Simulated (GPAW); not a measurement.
Troubleshooting GPAW: a failed run on SrCd (Pm-3m, 2 atoms in the cell). The aim is a self-consistent single point with DFT PBEsol, plane waves, GPAW PAW datasets PBEsol (made by gpaw-setup).

Cell that was meant: a = 4.0030 Å, b = 4.0030 Å, c = 4.0030 Å, α = 90.00°, β = 90.00°, γ = 90.00°.

Part of the input:

```python

calc = GPAW(mode={'name': 'pw', 'ecut': 600},
            xc='PBEsol',
            setups={'Cd': 'hard'},
            kpts=(7, 7, 7),
            occupations={'name': 'methfessel-paxton', 'width': 0.1, 'order': 0},
            nbands=-10,
```

Output, abridged:

```
Input parameters:
  convergence: {density: 1e-05}
  kpts: [7 7 7]
  maxiter: 100
  mode: {ecut: 600,
         name: pw}
  nbands: -10
  occupations: {name: methfessel-paxton,
                order: 0,
                width: 0.1}
  setups: {Cd: hard}
  symmetry: {symmorphic: False,
             tolerance: 0.0005}
  xc: PBEsol

Traceback (most recent call last):
   [... frames left out ...]
FileNotFoundError: Could not find required PAW dataset file "Cd.hard.PBEsol".

You need to set the GPAW_SETUP_PATH environment variable to point to
the directories where PAW dataset and basis files are stored.  See
https://gpaw.readthedocs.io/install.html#install-paw-datasets
for details.
```

Read the log: what does the program object to, and what is the fix?

The fault is a potential or basis that cannot be found. The input names a file or set that is not where the program looks, or that does not exist under that name. To fix it, correct the name or place the file. The program stopped before any SCF iteration.

The sound input it was made from differs as follows (other fixes are possible):
```diff
-            setups={'Cd': 'hard'},
```

With that input, the run converged in 15 iterations: free energy E − TS (from the program's reference atoms) -3.8821 eV; Fermi level (on the code's own zero) 5.38 eV; pressure -0.26 GPa (DFT PBEsol, plane waves, GPAW PAW datasets PBEsol (made by gpaw-setup)).

On the sound input: the starting cell comes from a database of published, mostly measured structures (it also holds non-ambient and calculated ones), without a prior relaxation at this level.
